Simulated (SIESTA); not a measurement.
# Short convergence ladders for WSi₂ (I4mm, 3 atoms in the cell)

```
CELL_PARAMETERS angstrom
     -1.60018     1.60018     3.90326
      1.60018    -1.60018     3.90326
      1.60018     1.60018    -3.90326
ATOMIC_POSITIONS crystal
  Si 0.67141 0.67141 0.00000
  Si 0.33500 0.33500 0.00000
  W  0.00000 0.00000 0.00000
```

Base method: GGA PBE, numerical atomic orbitals DZP, PseudoDojo PBE standard norm-conserving potentials (rewritten from UPF to PSML) (SIESTA).

Base settings: XC.functional = GGA; XC.authors = PBE; potentials = PseudoDojo PBE standard; PAO.BasisSize = DZP; PAO.EnergyShift = 0.01 Ry; MeshCutoff = 300 Ry; kgrid.MonkhorstPack = 7 7 7; OccupationFunction = MP; OccupationMPOrder = 0; ElectronicTemperature = 100 meV.

Core times come from one kind of shared machine, to one figure; runs under 30 s give none.

**Shifted k-point meshes**

Only quantities that move along the ladder and can be compared are tabulated.

| kgrid.MonkhorstPack | free energy less the last step's (meV/atom) | pressure (GPa) | largest difference of a force vector from the last step's (eV/Å) | core time / last (rough) |
|---|---|---|---|---|
| 2 2 2 shifted by 0.5 0.5 0.5 | 406.11 | 17.56 | 1.702 | – |
| 4 4 4 shifted by 0.5 0.5 0.5 | 28.16 | 8.69 | 0.219 | – |
| 6 6 6 shifted by 0.5 0.5 0.5 | 0.44 | 7.90 | 0.013 | 0.2 |
| 8 8 8 shifted by 0.5 0.5 0.5 | 0.84 | 7.92 | 0.033 | 0.2 |
| 10 10 10 shifted by 0.5 0.5 0.5 | 0.79 | 7.91 | 0.010 | 0.3 |
| 17 17 17 shifted by 0.5 0.5 0.5 | 0.00 | 7.90 | 0.000 | 1 |

Coarsest kgrid.MonkhorstPack that holds the pressure within 1 GPa of the last step, with all finer ones: 4 4 4 shifted by 0.5 0.5 0.5; the step before is off by 9.7 GPa.

Coarsest kgrid.MonkhorstPack that holds the forces within 0.02 eV/Å: not settled: the last two steps still differ by 0.010 eV/Å, over half the tolerance, so the ladder does not show it.

Coarsest kgrid.MonkhorstPack that holds the free energy within 2 meV/atom of the last step, with all finer ones: 6 6 6 shifted by 0.5 0.5 0.5, at about 0.2 of the last step's time; the step before is off by 28 meV/atom.

**The k-point mesh at a smearing width of 0.3 eV**

In this ladder: ElectronicTemperature = 300 meV.

Only quantities that move along the ladder and can be compared are tabulated.

```tsv
kgrid.MonkhorstPack	free energy less the last step's (meV/atom)	largest difference of a force vector from the last step's (eV/Å)	core time / last (rough)
5 5 5	4.87	0.021	–
7 7 7	-0.24	0.019	0.1
11 11 11	0.03	0.003	0.2
16 16 16	-0.02	0.001	0.6
19 19 19	0.00	0.000	1
```

Coarsest kgrid.MonkhorstPack that holds the forces within 0.005 eV/Å of the last step, with all finer ones: 11 11 11, at about 0.2 of the last step's time; the step before is off by 0.019 eV/Å.

Coarsest kgrid.MonkhorstPack that holds the free energy within 0.5 meV/atom of the last step, with all finer ones: 7 7 7, at about 0.1 of the last step's time; the step before is off by 4.9 meV/atom.

**The SCF threshold**

In this ladder: SCF.DM.Tolerance = default; SCF.DM.Converge = false; SCF.H.Converge = false; SCF.FreeE.Converge = true.

The mesh stays at the base's, so the ladder's end is converged at best in this setting alone.

Only quantities that move along the ladder and can be compared are tabulated.

```csv
SCF.FreeE.Tolerance,free energy less the last step's (meV/atom),largest difference of a force vector from the last step's (eV/Å),core time / last (rough)
1.0E-01 eV,7.42,0.147,–
1.0E-03 eV,0.01,0.002,0.4
1.0E-05 eV,0.00,0.000,0.4
1.0E-07 eV,0.00,0.000,0.5
1.0E-10 eV,0.00,0.000,1
```

Coarsest SCF.FreeE.Tolerance that holds the free energy within 0.5 meV/atom of the last step, with all finer ones: 1.0E-03 eV, at about 0.4 of the last step's time; the step before is off by 7.4 meV/atom.

Coarsest SCF.FreeE.Tolerance that holds the forces within 0.005 eV/Å of the last step, with all finer ones: 1.0E-03 eV, at about 0.4 of the last step's time; the step before is off by 0.15 eV/Å.

On the base run: the starting cell has typed, rounded lattice constants, without a prior relaxation at this level. Its lattice was rescaled by up to half a per cent. One atom was moved a little off its site on purpose. Spin polarisation is off. Values carry the incompleteness of an atom-centred basis. In the base run, with a pressure of about 8 GPa the cell is away from its equilibrium volume at this level.

Left out of this page: 1 run of the series stopped by limits of time or memory.
